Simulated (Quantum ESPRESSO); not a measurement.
# Input and output of a self-consistent single point for MgGaAu (P-62m, 9 atoms in the cell) (Quantum ESPRESSO)

Computed with PBEsol, PseudoDojo standard norm-conserving (PBESOL) pseudopotentials (plane waves; Quantum ESPRESSO).

This input was run:

```fortran
&CONTROL
  calculation = 'scf'
  prefix = 'scf'
  outdir = './out'
  pseudo_dir = './'
  tprnfor = .true.
  tstress = .true.
/
&SYSTEM
  ibrav = 0
  nat = 9
  ntyp = 3
  ecutwfc = 85
  occupations = 'smearing'
  smearing = 'gaussian'
  degauss = 0.0147
/
&ELECTRONS
  conv_thr = 1e-10
/
ATOMIC_SPECIES
Au   196.9666  Au.upf
Ga    69.7230  Ga.upf
Mg    24.3050  Mg.upf
CELL_PARAMETERS {angstrom}
   7.3681997805     0.0000000000     0.0000000000
  -3.6840998903     6.3810481901     0.0000000000
   0.0000000000     0.0000000000     3.3738000000
ATOMIC_POSITIONS {crystal}
Au    0.0000000000    0.0000000000    0.0000000000
Au    0.3333333333    0.6666666667    0.5000000000
Au    0.6666666667    0.3333333333    0.5000000000
Ga    0.2816000000    0.0000000000    0.5000000000
Ga    0.7184000000    0.7184000000    0.5000000000
Ga    0.0000000000    0.2816000000    0.5000000000
Mg    0.6152000000    0.0000000000    0.0000000000
Mg    0.3848000000    0.3848000000    0.0000000000
Mg    0.0000000000    0.6152000000    0.0000000000
K_POINTS {automatic}
3 3 7  0 0 0
```

Output, abridged:

```
     Message from routine setup:
     using ibrav=0 with symmetry is DISCOURAGED, use correct ibrav instead
     G-vector sticks info
     --------------------
     sticks:   dense  smooth     PW     G-vecs:    dense   smooth      PW
     Sum        4543    4543   1273               113335   113335   16759

     bravais-lattice index     =            0
     lattice parameter (alat)  =      13.9239  a.u.
     unit-cell volume          =    1070.4573 (a.u.)^3
     number of atoms/cell      =            9
     number of atomic types    =            3
     number of electrons       =       126.00
     number of Kohn-Sham states=           76
     kinetic-energy cutoff     =      85.0000  Ry
     charge density cutoff     =     340.0000  Ry
     scf convergence threshold =      1.0E-10
     mixing beta               =       0.7000
     number of iterations used =            8  plain     mixing
     Exchange-correlation= PBESOL
                           (   1   4  10   8   0   0   0)

     crystal axes: (cart. coord. in units of alat)
               a(1) = (   1.000000   0.000000   0.000000 )
               a(2) = (  -0.500000   0.866025   0.000000 )
               a(3) = (   0.000000   0.000000   0.457887 )

     reciprocal axes: (cart. coord. in units 2 pi/alat)
               b(1) = (  1.000000  0.577350 -0.000000 )
               b(2) = (  0.000000  1.154701  0.000000 )
               b(3) = (  0.000000 -0.000000  2.183947 )

     ./Au.upf
     Pseudo is Norm-conserving + core correction, Zval = 19.0
     Using radial grid of 1340 points,  7 beta functions with:

     ./Ga.upf
     Pseudo is Norm-conserving + core correction, Zval = 13.0
     Using radial grid of 1902 points,  6 beta functions with:

     ./Mg.upf
     Pseudo is Norm-conserving, Zval = 10.0
     Using radial grid of 1510 points,  4 beta functions with:

     atomic species   valence    mass     pseudopotential
     Au               19.00   196.96660     Au( 1.00)
     Ga               13.00    69.72300     Ga( 1.00)
     Mg               10.00    24.30500     Mg( 1.00)

     12 Sym. Ops. (no inversion) found

   Cartesian axes

     site n.     atom                  positions (alat units)
         1        Au     tau(   1) = (   0.0000000   0.0000000   0.0000000  )
         2        Au     tau(   2) = (  -0.0000000   0.5773503   0.2289433  )
         3        Au     tau(   3) = (   0.5000000   0.2886751   0.2289433  )
         4        Ga     tau(   4) = (   0.2816000   0.0000000   0.2289433  )
         5        Ga     tau(   5) = (   0.3592000   0.6221527   0.2289433  )
         6        Ga     tau(   6) = (  -0.1408000   0.2438728   0.2289433  )
         7        Mg     tau(   7) = (   0.6152000   0.0000000   0.0000000  )
         8        Mg     tau(   8) = (   0.1924000   0.3332466   0.0000000  )
         9        Mg     tau(   9) = (  -0.3076000   0.5327788   0.0000000  )

     number of k points=    12  Gaussian smearing, width (Ry)=  0.0147
                       cart. coord. in units 2pi/alat
        k(    1) = (   0.0000000   0.0000000   0.0000000), wk =   0.0317460
        k(    2) = (   0.0000000   0.0000000   0.3119924), wk =   0.0634921
        k(    3) = (   0.0000000   0.0000000   0.6239848), wk =   0.0634921
   [... 9 lines left out ...]

     Dense  grid:   113335 G-vectors     FFT dimensions: (  81,  81,  40)

     Initial potential from superposition of free atoms

     starting charge     125.9900, renormalised to     126.0000

     Self-consistent Calculation

     iteration #  1     ecut=    85.00 Ry     beta= 0.70
     Davidson diagonalization with overlap
     ethr =  1.00E-02,  avg # of iterations =  3.2

     Threshold (ethr) on eigenvalues was too large:
     Diagonalizing with lowered threshold

     Davidson diagonalization with overlap
     ethr =  6.08E-04,  avg # of iterations =  1.2

     total energy              =   -1698.37453587 Ry
     estimated scf accuracy    <       0.78501650 Ry

     iteration #  2     ecut=    85.00 Ry     beta= 0.70
     Davidson diagonalization with overlap
     ethr =  6.23E-04,  avg # of iterations =  2.3

     total energy              =   -1698.55721109 Ry
     estimated scf accuracy    <       1.22587377 Ry

     iteration #  3     ecut=    85.00 Ry     beta= 0.70
     Davidson diagonalization with overlap
     ethr =  6.23E-04,  avg # of iterations =  2.0

     total energy              =   -1698.77771588 Ry
     estimated scf accuracy    <       0.00330453 Ry

   [... 5 blocks of this kind left out ...]

     iteration #  9     ecut=    85.00 Ry     beta= 0.70
     Davidson diagonalization with overlap
     ethr =  7.79E-11,  avg # of iterations =  2.0

     total energy              =   -1698.77879462 Ry
     estimated scf accuracy    <          7.0E-09 Ry

     iteration # 10     ecut=    85.00 Ry     beta= 0.70
     Davidson diagonalization with overlap
     ethr =  5.55E-12,  avg # of iterations =  2.3

     End of self-consistent calculation

          k = 0.0000 0.0000 0.0000 ( 14233 PWs)   bands (ev):

   -93.5017 -93.2737 -93.2737 -62.4492 -62.4491 -62.4491 -44.7931 -44.7931
   -44.7508 -44.5856 -44.5856 -44.5852 -44.5852 -44.4728 -44.4728 -29.4204
   -29.4204 -29.4203 -29.4095 -29.4095 -29.4095 -29.3944 -29.3930 -29.3930
    -1.6985  -1.6792  -1.6792  -1.6481  -1.6481  -1.6473  -1.6414  -1.6414
    -1.6370  -1.6228  -1.6203  -1.6203  -1.6032  -1.6032  -1.5975   2.9243
     5.5014   5.5014   6.3534   7.1144   7.4267   7.4267   7.6552   7.7069
     7.7069   8.0900   8.2081   8.3195   8.3195   8.6796   8.6796   8.7677
     8.7677   9.0706   9.0706   9.3744   9.3744  14.8066  14.8702  14.8702
    16.0626  17.1742  17.1742  17.9439  18.4465  19.3435  19.3435  19.6219
    19.7730  19.7730  20.4013  20.4014

          k = 0.0000 0.0000 0.3120 ( 14197 PWs)   bands (ev):

   -93.5017 -93.2736 -93.2736 -62.4491 -62.4490 -62.4490 -44.7929 -44.7929
   -44.7539 -44.5854 -44.5854 -44.5850 -44.5850 -44.4757 -44.4757 -29.4203
   -29.4203 -29.4201 -29.4112 -29.4112 -29.4112 -29.3942 -29.3929 -29.3929
    -1.6815  -1.6649  -1.6649  -1.6548  -1.6532  -1.6532  -1.6381  -1.6375
    -1.6375  -1.6218  -1.6197  -1.6197  -1.6116  -1.6116  -1.6048   3.2044
     5.6287   5.6287   6.7241   7.4454   7.4454   7.5013   7.7112   7.7112
     7.8712   8.0926   8.1673   8.1673   8.2636   8.4874   8.4874   8.5578
     8.5578   9.3097   9.3097   9.7394   9.7394  14.1010  15.0686  15.2088
    15.2088  16.8462  16.8462  17.6290  17.6290  17.9752  18.6592  18.8479
    19.1348  19.4729  19.4729  20.1463

   [... 10 blocks of this kind left out ...]

     the Fermi energy is    13.2432 ev

!    total energy              =   -1698.77879463 Ry
     estimated scf accuracy    <          4.9E-11 Ry
     smearing contrib. (-TS)   =      -0.00343976 Ry
     internal energy E=F+TS    =   -1698.77535486 Ry

     The total energy is F=E-TS. E is the sum of the following terms:
     one-electron contribution =    -741.92812069 Ry
     hartree contribution      =     427.49399074 Ry
     xc contribution           =    -321.89985391 Ry
     ewald contribution        =   -1062.44137099 Ry

     convergence has been achieved in  10 iterations

     Forces acting on atoms (cartesian axes, Ry/au):

     atom    1 type  1   force =     0.00000000   -0.00000000    0.00000000
     atom    2 type  1   force =    -0.00000000    0.00000000    0.00000000
     atom    3 type  1   force =     0.00000000   -0.00000000    0.00000000
     atom    4 type  2   force =    -0.00124439   -0.00000000    0.00000000
     atom    5 type  2   force =     0.00062220    0.00107768   -0.00000000
     atom    6 type  2   force =     0.00062220   -0.00107768    0.00000000
     atom    7 type  3   force =     0.00206095    0.00000000    0.00000000
     atom    8 type  3   force =    -0.00103048   -0.00178484    0.00000000
     atom    9 type  3   force =    -0.00103048    0.00178484   -0.00000000

     Total force =     0.004170     Total SCF correction =     0.000009

          total   stress  (Ry/bohr**3)                   (kbar)     P=       -6.52
  -0.00006315  -0.00000000   0.00000000           -9.29       -0.00        0.00
  -0.00000000  -0.00006315   0.00000000           -0.00       -9.29        0.00
   0.00000000   0.00000000  -0.00000671            0.00        0.00       -0.99

   JOB DONE.
```

The run converged in 10 iterations.

The starting cell comes from a database of published, mostly measured structures (it also holds non-ambient and calculated ones), without a prior relaxation at this level.

Cost on one core of a shared machine: roughly 6 min.
